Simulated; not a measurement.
The reference is KZnF3 in the cubic perovskite structure (space group Pm-3m, No. 221).

```
CELL_PARAMETERS angstrom
      4.05228     0.00000     0.00000
      0.00000     4.05228     0.00000
      0.00000     0.00000     4.05228
ATOMIC_POSITIONS crystal
  K  0.00000 0.00000 0.00000
  Zn 0.50000 0.50000 0.50000
  F  0.50000 0.00000 0.50000
  F  0.00000 0.50000 0.50000
  F  0.50000 0.50000 0.00000
```

Cartesian axes are those of the cell as printed.

The values are results of Kohn–Sham DFT with the PBEsol functional, run with PAW and 420 eV plane waves, no SOC, not measurements.

The change: the cell is scaled by 0.9700 in all directions; the atoms relax in the strained cell.

Problem. Predict the stress tensor and what it implies for the stiffness.

Solution. Stress of the strained cell less that of the base (GPa, compression positive):
```
   9.04    0.00    0.00
   0.00    9.04    0.00
   0.00    0.00    9.04
```

Then B = −ΔP/(ΔV/V₀) with ΔV/V₀ = -0.0873 gives secant stiffness values (nonlinear terms included at this strain): B ≈ 104 GPa.

As a check, the harmonic strain energy −½ V₀ Δσ:ε is 34 meV/atom; the computed energy rise is 30 meV/atom.

No phonon test of stability was made. Many cubic perovskites are stable only at high temperature; tilts and polar distortions were not tested.
